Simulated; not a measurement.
This concerns the energy of one form of NaF over another. The value is E(A) − E(B), in meV per atom.

A: NaF (zinc blende, F-43m), 2 atoms in the cell; this is a structure built by hand that this text hasn't matched to a measured one, k-point mesh 12×12×12 on the run's own vectors.
```xyz
2
Lattice="0.0000 2.5764 2.5764 2.5764 0.0000 2.5764 2.5764 2.5764 0.0000" Properties=species:S:1:pos:R:3 pbc="T T T"
Na     0.0000     0.0000     0.0000
F      1.2882     1.2882     1.2882
```

B: NaF (P6₃/mmc), 4 atoms in the cell; this is a structure built by hand that this text hasn't matched to a measured one, k-point mesh 12×12×6 on the run's own vectors.
```
CELL_PARAMETERS angstrom
      3.94211     0.00000     0.00000
     -1.97106     3.41397     0.00000
      0.00000     0.00000     4.65561
ATOMIC_POSITIONS crystal
  Na 0.33333 0.66667 0.06250
  F  0.66667 0.33333 0.06250
  Na 0.66667 0.33333 0.56250
  F  0.33333 0.66667 0.56250
```

Computed with an electronic-structure code (plane waves, PAW), the program's default PAW set, cutoff 420 eV. The structures are at rest with PBE; other levels are single points on them. HSE06 runs on coarser k-point meshes, mended by the PBE difference between the two meshes. Neutral cells; Fermi-Dirac smearing of at most 0.05 eV in the solids, energies taken to zero width. The lattices are those relaxed with PBE, so at other levels the solids can be strained, which adds to the spread. A dispersion term (D3(BJ), or D4 for r2SCAN) was computed beside these levels and is taken off wherever the name lacks it. Nuclei at rest; no vibrational terms. No phonons were computed, so the higher form may be unstable once its symmetry is let go.

**Question.** Predict the value from PBE.

**Answer.** 50 meV/atom for A less B, so NaF (P6₃/mmc) (B) lies lower.

**Question.** How does the value move with the functional?

**Answer.** 
| Method | value (meV/atom) | less PBE |
|---|---|---|
| HSE06 | 55 | 5 |

The levels shown span 5 meV/atom, from PBE (50) to HSE06 (55).

The program is an electronic-structure code.
